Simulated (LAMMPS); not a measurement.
Symmetric tilt boundaries about [1-10] in Si (diamond structure) at 0 K, each the lowest of many starting structures.

Model: classical force field (static), pair style meam/spline, file Si_2.meam.spline (LAMMPS).

```
rotation (°)      energy   Σ  excess volume  plane
------------  ----------  --  -------------  -----
38.9          0.870 J/m²   9        -0.25 Å  (114)
70.5          0.835 J/m²   3         0.00 Å  (112)
121           0.508 J/m²  33        -0.38 Å  (554)
130           0.478 J/m²  11        -0.25 Å  (332)
148           0.502 J/m²  27        -0.20 Å  (552)
```

Caution (rows 38.9; 70.5; 148): the lowest energy was reached by under three starts, so a lower structure may have been missed.
